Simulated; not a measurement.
Starting structure for a constructed model of the (110) surface of bcc W, a pseudomorphic layer of Ru in the host's stacking (bottom of the slab: a bare face, its two planes held).

```yaml
crystal:
  lattice:
    - [2.75768, 0.00000, 0.00000]
    - [-0.91923, 2.59996, 0.00000]
    - [0.00000, 0.00000, 30.50000]
  atoms:
    - { symbol: W, position: [0.50000, 0.50000, 0.26994] }
    - { symbol: W, position: [0.00000, 0.00000, 0.34376] }
    - { symbol: W, position: [0.50000, 0.50000, 0.41758] }
    - { symbol: W, position: [0.00000, 0.00000, 0.49141] }
    - { symbol: W, position: [0.50000, 0.50000, 0.56523] }
    - { symbol: W, position: [0.00000, 0.00000, 0.63906] }
    - { symbol: Ru, position: [0.50000, 0.50000, 0.73006] }
```

Method: PBE (plane waves to 420 eV, PAW).

Slab: 7 atoms, 14.0 Å thick at the start with caps and adatoms; k 14x14x1, smearing 0.1 eV, dipole-corrected; 2 atoms held, the rest relaxed; start symmetry kept, larger cells not searched; no spin, no spin-orbit, no U. Held atoms (counted from 1): 1, 2.

### Question
Which atoms move most when this structure relaxes, how far, and what energy is gained?

### Answer
the energy falls by 1.31 eV. It is one candidate, not shown to be the stable structure of the face. Moves over a fifth of the largest (Å, atoms counted from 1):

```tsv
atom	Δx	Δy	Δz
Ru7	0.00	0.00	-0.74
```

Path of the relaxation:

```json
[
 {"step": "1", "E − E_final (eV)": "1.312", "largest force component (eV/Å)": "2.115"},
 {"step": "2", "E − E_final (eV)": "0.634", "largest force component (eV/Å)": "2.185"},
 {"step": "3", "E − E_final (eV)": "0.175", "largest force component (eV/Å)": "1.128"},
 {"step": "4", "E − E_final (eV)": "0.034", "largest force component (eV/Å)": "0.327"},
 {"step": "5", "E − E_final (eV)": "0.000", "largest force component (eV/Å)": "0.040"},
 {"step": "6", "E − E_final (eV)": "0.000", "largest force component (eV/Å)": "0.004"}
]
```
